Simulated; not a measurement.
# C vacancy + C vacancy + Fe interstitial (diamond host)

Computed with PBE, PAW (plane waves to 420 eV). The supercell holds 216 host sites (3×3×3 repeats of the unit cell), with a 2×2×2 shifted k-point sampling for the final energies. Site at the start: a built cluster, 1.5 Å across. Charged cells carry a point-charge image correction with potential alignment at far atoms. Dielectric constants: PBE linear response of the host. Host gap at this level: 4.13 eV. A cell of this size leaves errors of a few tenths of an eV. PBE underestimates the host's gap, which shifts levels and can delocalise carriers. Spin–orbit coupling is left out, and no Hubbard U is applied to the open shells. Each state is the lowest found from its start.

Formation energies E_f are given with the Fermi level at the valence-band maximum. Chemical conditions: host crystal and elements as references (Δμ(C) = 0.14 eV, Δμ(Fe) = 0.00 eV; Fe taken from its element, since no compound that bounds it was computed at this level; only phases computed here count, gases as isolated molecules at 0 K). Reference phases: C: graphite, Fe: bcc Fe, ferromagnetic.

| charge | moment (μB) | point group | largest move off a lattice site (Å) | image correction with alignment (eV) | E_f, host crystal and elements as references (eV) | above the lowest spin state (eV) |
|---|---|---|---|---|---|---|
| +1† | 1.0 | – | 0.12 | 0.29 | – | 0.00 |
| +1† | 1.0 | – | 0.12 | 0.29 | – | 0.00 |
| 0 | 0.0 | Cs | 0.14 | 0.00 | 6.61 | 0.00 |
| 0 | not spin-polarised | Cs | 0.14 | 0.00 | 6.61 | 0.00 |
| −1 | 1.0 | Cs | 0.10 | 0.28 | 7.81 | 0.00 |

† Not settled in this cell, so no level is given: charge +1: level within 0.1 eV of a band edge or past it.

Point groups are those of the whole cell at tolerances of 0.03 and 0.1 Å ("near" where only the looser one holds); none is given for unsettled states.

Starting moments that weren't kept: charge +1 began with 3 μB and ended with 1.0; charge 0 began with 2 μB and ended with 0.0.

Transition levels above the valence-band maximum: ε(0/−1) = 1.20 eV. On the lower envelope of the bound states, inside the gap: (0/−1) at 1.20 eV.
